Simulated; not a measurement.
Structures of equal composition on the (100) surface of germanium: 2 pairs of surface atoms bonded, no caps; unpaired: 0 pairs of surface atoms bonded, no caps. The slabs share one bottom face, and each structure is named by its start. These are constructed structures in small cells; real faces may alloy, dewet or reconstruct in larger ones, and not all known structures of the face are among them. Slabs of about 15 Å with all that they carry, Fermi-Dirac smearing of 0.025 eV. Bottom of the slabs: built like the top, H on every dangling bond, free. Relaxed from the named starts with such symmetry as they have, on meshes of like density; energies extrapolated to zero smearing; no spin-orbit coupling, no U. Spin-polarised runs, if any, are marked in brackets, and their order is one that fits the cell; the others ran without spin. Where a second, spin-polarised start was run, the lower counts.

These are r2SCAN, at the PBE geometry (plane waves to 500 eV, PAW) values and carry that method's errors.

Q: Put the candidates in order of energy per 1x1 cell, lowest first, for r2SCAN, at the PBE geometry.

A: 2 pairs of surface atoms bonded, no caps (0.000 eV, gap 0.54 eV on the mesh), unpaired: 0 pairs of surface atoms bonded, no caps (0.049 eV (2 Ge–Ge bonds formed; like top atoms buckled by 1.0 Å), gap 0.21 eV on the mesh). The unpaired start paired up on relaxing, so both faces end with bonded pairs, and the 0.049 eV between them is not the cost of leaving surface atoms unpaired.
